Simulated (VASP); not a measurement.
Ag2O: transverse stress against strain

Ag2O (cuprite, Pn-3m, 18.560 Å³/atom and stress up to 0.11 GPa in the relaxed cell, cube axes along x, y and z) under a strain ε along a cube axis (axis z), the other axes held. PBE in VASP (plane waves, PAW), 600 eV, 8×8×8 Γ-centred mesh, Methfessel-Paxton smearing 0.10 eV; ions are relaxed, or left where forces stay under 0.02 eV/Å, within the symmetry of each cell. Against the start cell, which lies near the measured one, the relaxed cell differs by 5.2 % in volume; the values below rest on it. Stress is positive for a compressed cell.

Here s stands for strain and y for stress xx.

```csv
strain (%),stress xx (GPa)
-1.50,0.97
-1.00,0.60
-0.50,0.24
0.00,-0.11
0.50,-0.45
1.00,-0.77
1.50,-1.09
3.00,?
```

Using a straight line, estimate the missing y at s = 3.00 from the other rows, showing the fit.

Means: s 0, y -0.087. About the means, the sum of products is -4.8050 and the sum of squares of s is 7.0000; the slope is their ratio. Least squares gives y = -0.087 - 0.6864·s. Residuals (row less fit): 0.027, 0.001, -0.016, -0.023, -0.020, 0.003, 0.027; standard error 0.023 (degrees of freedom: 5). The slope gives the elastic constant C12 = 68.6 ± 0.9 GPa (± standard error of the fit, which holds the terms cut off). At the withheld row, y = -0.087 - 0.6864 × 3.0 = -2.146 GPa. The calculation gives -1.98 GPa, 0.166 GPa above the prediction (5.6 % of the range of y in the table). The row lies outside the fitted rows, so this is an extrapolation. From the scatter of the fitted rows alone, a prediction at this place has a standard error of 0.036 GPa, so the miss is 4.6 times that.

A polynomial of degree 2 through the 12 other runs of the series gives -1.97 there, so most of the miss is curvature that the fit leaves out. This level leaves no gap over 0.05 eV at strain -1.50, -1.00, -0.50, 0.00, 0.50, 1.00, 1.50, 3.00 %. The primitive cell can neither tilt nor turn polar against its symmetry, as such crystals can under strain. Rows are the converged runs of the series near zero and its far end, less any whose ions stayed unrelaxed beside relaxed ones; series whose fitted rows scatter by over a few per cent of the range, as at a crossing or softening among them, aren't shown in this form. Most that stay on the fit to the last digits aren't either.
